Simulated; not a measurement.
## GaN, thickness series

Base system: GaN in the zinc blende structure (space group F-43m, No. 216; a = 4.5488 Å). Axes: x, y, z lie along the cube axes.

Free-standing slabs (2 atom(s) a layer) normal to [110] with 15 Å of vacuum; in-plane cell held at bulk.

Computed with PBE, scalar-relativistic without spin-orbit coupling, earlier PAW set.

Candidates:
(a) 1 layer
(b) 6 layers
(c) 2 layers

For the base:

The smallest direct gap is 1.54 eV.

Order them by smallest direct gap, lowest first.

(b) 6 layers (1.53 eV), (a) 1 layer (1.95 eV), (c) 2 layers (2.47 eV)

Stability against distortions was not tested. This is not the structure that GaN has at room temperature and ambient pressure.
